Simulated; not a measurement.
Start from GaSe in the beta-GaS type structure (space group P6_3/mmc, No. 194; a = 3.769 Å, c = 15.960 Å; layered, stacked along the Cartesian z axis).

(Cell as relaxed with PBE-D3(BJ).)

Levels (PAW): PBE-D3(BJ) (420 eV, no SOC); PBEsol-D3(BJ) (420 eV, scalar-relativistic without spin-orbit coupling).

Each level relaxes its own structure.

```csv
base,PBE-D3(BJ),PBEsol-D3(BJ)
volume per atom,24.54 Å³,23.04 Å³
lattice parameter a,3.769 Å,3.705 Å
band gap,0.87 eV,0.82 eV
```

It is then changed as follows: the layers are restacked (two layers a cell, second shifted by a/√3 one way, start P-6m2; a/√3 is a third of the long diagonal of a hexagonal layer's cell, and shifts in brackets are in units of the in-plane vectors) and relaxed.

| quantity | PBE-D3(BJ) | PBEsol-D3(BJ) |
|---|---|---|
| gap character (in this cell's own zone, which can be folded) | direct at Γ | indirect, Γ → k = (0, -1/2, 1/3) in the run's primitive reciprocal basis |
| shortest interatomic distance | 2.443 Å | 2.412 Å |
| shift of the gap caused by the change | -0.06 eV | -0.01 eV |

They disagree on the gap character; PBE-D3(BJ)'s shortest interatomic distance lies 0.031 Å above PBEsol-D3(BJ)'s (1.3 %); PBE-D3(BJ)'s shift of the gap caused by the change lies 0.044 eV below PBEsol-D3(BJ)'s. Neither level is exact; PBEsol-D3(BJ) is the comparison here, not a measurement.

Whether these cells are dynamically stable was not tested. k-point labels follow each cell's own Brillouin zone. The Γ-centred k-meshes differ: 10×10×2 for PBE-D3(BJ), 10×10×3 for PBEsol-D3(BJ). The band edge at 1/3 along the stacking axis is a point of the second mesh only, not a located extremum, and part of the disagreement on the gap's character and shift may come from the meshes.
